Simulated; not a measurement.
A computed series for KTaO3: response to strain

Consider KTaO₃ in the cubic perovskite structure (space group Pm-3m, No. 221; a = 4.024 Å). Axes: x, y, z lie along the cube axes.

Strains are applied to the cell and any free atomic positions relax; under biaxial strain the out-of-plane vector relaxes too.

Level of theory: Kohn–Sham DFT with the PBE functional, run with PAW and 420 eV plane waves, no SOC.

| biaxial strain, plane normal [111], relaxed out of plane (%) | band gap (eV) |
|---|---|
| 0 | 2.16 |
| 0.5 | 2.13 |
| 1 | ? |
| 1.5 | 2.05 |
| 2 | 2.01 |
| 2.5 | 1.96 |

Question: Fit E_g = E₀ + Dε (ε in %) to the rows shown and predict the withheld row.

Answer: Least squares on the printed values gives E₀ = 2.17 eV, D = -79.8 meV per % of strain (largest residual 0.01 eV); this predicts 2.09 eV, and the run gives 2.09 eV, in agreement.

Spin-orbit coupling, missing from the scalar runs, can matter with Ta. Stability against distortions was not tested.
